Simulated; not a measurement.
Results of PBE0 (plane waves, PAW) for NiAs-type NiAs.

Input:

Input:
```yaml
crystal:
  lattice:
    - [1.7831629691, -3.0885288606, 0.0]
    - [1.7831629691, 3.0885288606, 0.0]
    - [0.0, 0.0, 5.0271011569]
  atoms:
    - { symbol: Ni, position: [0.0, 0.0, 0.5] }
    - { symbol: Ni, position: [0.0, 0.0, 0.0] }
    - { symbol: As, position: [0.3333333333, 0.6666666667, 0.25] }
    - { symbol: As, position: [0.6666666667, 0.3333333333, 0.75] }
basis:
  ecutwfc: 460
  ecutrho_ratio: 4
  xc_grid: 2
kpoints:
  mp_grid: { grid: [9, 9, 6] }
hamiltonian:
  xc: pbe0
  dispersion: none
  pseudopotentials: { kind: paw }
scf:
  occupations: { method: fermi_dirac, width: 0.05 }
  convergence: { dr2_threshold: 0.0000000004 }
output:
  forces: true
  stress: true
  eigenvalues: true
```

The run printed, among other lines:

```
WARN output.stress: scf.exx.energy_threshold = 1e-6 eV is looser than the 4e-8 eV advised for a stress under a hybrid functional (1e-8 eV for each atom of the …
Crystal: 4 atoms, lattice volume = 55.372 Å³
Basis set: ecut = 460 eV, 1241 PW (Γ), exchange–correlation on 50×50×72 points (8 copies of the dense FFT grid, shifted against one another)
Bands: 40, of which v1, the nominal top of the filled ones, is band 33 counted from 1 (32 counted from 0)
Symmetry: 24 space group operations
Space group: P63/mmc (ITA 194), of the structure as read, at distance tolerance 3.8e-5 Å
k-points: 48 of 486
Functional: x = pbe(κ = 0.804, μ = 0.2195149727645171), c = pbe(β = 0.06672455060314922), warm-up for x = 0.75 pbe(κ = 0.804, μ = 0.2195149727645171) + 0.25 exact, c = pbe(β = 0.06672455060314922)
SCF iter   1: F=—  HF=-21392.792883 eV  |F-HF|=—  |Δ(HF+E_count)|=         —  Δρ=4.65e-3  dr2=8.88e-3
SCF iter   2: F=—  HF=-21392.792332 eV  |F-HF|=—  |Δ(HF+E_count)|=   5.52e-4  Δρ=2.28e-3  dr2=2.50e-3
  ...
SCF 1 converged in 10 iterations: F = -21392.792278 eV  dr2 = 5.49e-11
Crystal: 4 atoms, lattice volume = 55.372 Å³
Initial density: handed on by an earlier stage of this run
Functional: x = 0.75 pbe(κ = 0.804, μ = 0.2195149727645171) + 0.25 exact, c = pbe(β = 0.06672455060314922)
SCF 2 converged in 11 iterations: F = -21391.213499 eV  dr2 = 9.60e-11
Crystal: 4 atoms, lattice volume = 55.372 Å³
SCF 3 converged in 9 iterations: F = -21391.281670 eV  dr2 = 1.15e-10
Crystal: 4 atoms, lattice volume = 55.372 Å³
SCF 4 converged in 9 iterations: F = -21391.289806 eV  dr2 = 7.42e-11
Crystal: 4 atoms, lattice volume = 55.372 Å³
SCF 5 converged in 11 iterations: F = -21391.292828 eV  dr2 = 5.18e-11
Crystal: 4 atoms, lattice volume = 55.372 Å³
Crystal: 4 atoms, lattice volume = 55.372 Å³
SCF 7 converged in 14 iterations: F = -21391.293670 eV  dr2 = 1.13e-12
Crystal: 4 atoms, lattice volume = 55.372 Å³
SCF iter   1: F=—  HF=-21391.293670 eV  |F-HF|=—  |Δ(HF+E_count)|=         —  Δρ=5.13e-7  dr2=6.83e-11
SCF iter   2: F=-21391.293670 eV  HF=-21391.293670 eV  |F-HF|=2.26e-10  |Δ(HF+E_count)|=  1.16e-10  Δρ=7.22e-7  dr2=2.24e-10
SCF 8 converged in 2 iterations: F = -21391.293670 eV  dr2 = 2.24e-10
Free energy (F): -21391.293670 eV
Internal energy: -21391.289689 eV  (E = F + TS)
E sigma→0 (E₀):  -21391.291680 eV
Fermi energy:    15.830923 eV
--- Forces (eV/Å), atoms counted from 1 ---
  atom   1  Ni     0.00000000    -0.00000000     0.00000000
  atom   2  Ni     0.00000000     0.00000000     0.00000000
  atom   3  As     0.00000000    -0.00000000    -0.00000000
  atom   4  As    -0.00000000     0.00000000     0.00000000
--- Stress (GPa, compression-positive) ---
       -0.004873       0.000000       0.000000
       -0.000000      -0.004873      -0.000000
        0.000000      -0.000000      -0.006704
  P = ⅓ Tr σ = -0.0055 GPa (-0.055 kbar)
```

The PAW data were made under PBE.

Note: the run has no spin polarisation, so it can have missed a magnetic state.
